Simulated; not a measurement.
A self-consistent single point of CsMg6Co (Amm2, 8 atoms in the cell) with the unnamed code.

Method: LDA (PW92), PAW files made with PBE (plane waves; the unnamed code).

```
CsMg6Co
1.0
    3.90697     0.00000     0.00000
    0.00000     4.51317     6.62272
    0.00000    -4.51317     6.62272
Cs Mg Co
1 6 1
Direct
  0.00000   0.17192   0.17192
  0.00000   0.68513   0.16611
  0.00000   0.16611   0.68513
  0.50000   0.76821   0.44929
  0.50000   0.44929   0.76821
  0.50000   0.81942   0.81942
  0.50000   0.40853   0.40853
  0.00000   0.53138   0.53138
```
Moments meant for the start (each program seeds them in its own way; μB, in the order of the atoms Cs Mg Mg Mg Mg Mg Mg Co): 0.0 0.0 0.0 0.0 0.0 0.0 0.0 3.0.

Reference input (self-consistent single point, DFT, LDA (PW92), plane waves, PAW files made with PBE): basis.ecutwfc = 30.9 Ry; kpoints.mp_grid.grid = 6 3 3; hamiltonian.xc = lda; hamiltonian.pseudopotentials = {kind: paw} (the program's default PAW files); magnetization.spin_polarized = true; scf.occupations.method = cold; scf.occupations.width = 0.02 Ry. This run's input differs from it in these lines:

Unnamed-code input:
```diff
@@ -16,3 +16,3 @@
 basis:
-  ecutwfc: 30.9 Ry
+  ecutwfc: 24.6 Ry
 kpoints:
```

The program printed (abridged):

```
SCF iter   1: F=—  HF=-21976.978410 eV  |F-HF|=—  |Δ(HF+E_count)|=         —  Δρ=7.27e-2 (↑7.27e-2 ↓1.35e-2)  dr2=1.53e1  dr2_m=2.25e0  M=1.549 μB ∫|m|=2.317 μB  β_m=0.30  ethr=3.10e-3  ⟨swp⟩=8.3  Hψ=7236  notcnv=0
Mixer restart at iter 1: flushing history
all-band conjugate gradients solve this SCF's bands
preconditioner: auto → Kerker (q_TF=auto, 2.310 Å⁻¹)
spin=Collinear: Kerker preconditioning applied to the charge; magnetization (m = ρ↑ − ρ↓) channel mixes plain (no charge-response kernel on spin).
   [... lines left out ...]
SCF iter  24: F=—  HF=-21974.784230 eV  |F-HF|=—  |Δ(HF+E_count)|=   1.48e-9  S|Δr|=    0.00e0  Δρ=2.51e-6 (↑2.51e-6 ↓2.10e-6)  dr2=4.90e-8  dr2_m=9.30e-11  M=0.000 μB ∫|m|=0.000 μB  β_m=0.73  ethr=1.16e-10  ⟨swp⟩=10.9  Hψ=5205  notcnv=0
SCF iter  25: F=-21974.784230 eV  HF=-21974.784230 eV  |F-HF|=6.55e-11  |Δ(HF+E_count)|=   1.91e-9  S|Δr|=    0.00e0  Δρ=1.01e-7 (↑1.01e-7 ↓8.01e-8)  dr2=1.53e-10  dr2_m=2.90e-12  M=0.000 μB ∫|m|=0.000 μB  ethr=5.70e-11  ⟨swp⟩=2.7  Hψ=3382  notcnv=0
SCF 1 converged in 25 iterations: F = -21974.784230 eV  dr2 = 1.53e-10
WARN: the starting moments were not kept: the SCF closed with an absolute magnetisation of 1.5e-5 μB, where they sum to 3 μB in size (1 site) …
   [... lines left out ...]
Absolute magnetization: 0.0000 μB (∫|ρ↑−ρ↓|, with the PAW one-centre terms)
Free energy (F): -21974.784230 eV
Fermi energy:    4.896695 eV
   [... lines left out ...]
  atom   8  Co    -0.00000000     0.00000000    -0.28867498
--- Stress (GPa, compression-positive) ---
       -3.478380       0.000000       0.000000
        0.000000      -2.033630      -0.000000
        0.000000      -0.000000      -2.053391
  P = ⅓ Tr σ = -2.5218 GPa (-25.218 kbar)
  The stress holds the Pulay correction. Without it, at fixed plane waves, as pw.x and ABINIT print it: P = -3.0878 GPa
```

The run converged in 25 iterations. Against the reference run the free energy goes up by 8.2 meV/atom, the pressure moves little (-2.53 to -2.52 GPa) and the largest force stays at 0.362 eV/Å.

The starting cell comes from a database of computed structures (which also holds hypothetical and non-ambient phases and stackings), without a prior relaxation at this level. The starting moments vanished: the run ended non-magnetic, which need not be the lowest state. The program warned that a starting moment was not kept. The unnamed code's pressure includes its estimate of the finite-basis (Pulay) stress. Without the estimate this run gives -3.09 GPa. The cutoff lies below the one recommended for these files.
